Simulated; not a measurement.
Band offset of AlN/ZnO (11-20) on GaN by the potential line-up, from a (11-20) superlattice of 7 layers of AlN and 7 of ZnO (both in the wurtzite type), in-plane lattice that of GaN; the cell holds Al14N14Zn14O14. Offsets are the edge of ZnO less that of AlN.

Values marked by level come from PBE (plane waves to 420 eV, PAW); HSE06 (plane waves to 420 eV, PAW). Geometries and values that name no level are of the first. Scalar-relativistic, without spin–orbit coupling; PBE gaps are too small against experiment. Its k-point mesh 4×5×1, Fermi–Dirac width 0.01 eV. HSE06 ran on meshes of its own (3×3×1, 4×4×7, 4×4×6); its edges and gaps are taken over the mesh and over extra points off it, mostly where PBE has its edges.

```
quantity (eV)                                          AlN    ZnO
---------------------------------------------------  -----  -----
valence edge over the bulk's mean potential (HSE06)  2.395  1.972
conduction edge over the same (HSE06)                7.141  4.396
```

In the superlattice the mean electrostatic potential energy in ZnO lies -0.167 eV against that in AlN (PBE).

**Question.** Work out the offsets and the type of alignment.

**Answer.** Valence: 1.972 − (2.395) + (-0.167) = -0.59 eV. Conduction: 4.396 − (7.141) + (-0.167) = -2.91 eV. The junction is type II (staggered).
